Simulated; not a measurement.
A computed series for MgB2: response to strain

Start from MgB$_{2}$ (space group P6/mmm, No. 191; a = 3.075 Å, c = 3.525 Å; relaxed with 0.1 eV smearing). Axes: x lies along a and z along c of the hexagonal cell.

Strains are applied to the cell and any free atomic positions relax; under biaxial strain the out-of-plane vector relaxes too.

The values are results of DFT with PBE, PAW potentials and a 420 eV plane-wave cutoff, without spin-orbit coupling, not measurements.

```tsv
biaxial strain, plane normal [001], relaxed out of plane (%)	out-of-plane strain (%)
0	0.00
0.5	-0.13
1	-0.26
1.5	?
2	-0.54
2.5	-0.69
3	-0.85
```

Task: Fit ε⊥ = −νε + γε² (strains in %) to the rows shown and predict the withheld row.

Result: Least squares on the printed values gives ν = 0.25 (the biaxial Poisson response) and γ = -0.012 (largest residual 0.00 %); this predicts -0.40 %, and the run gives -0.40 %, in agreement.

No phonon test of stability was made. All final runs are without spin polarisation.
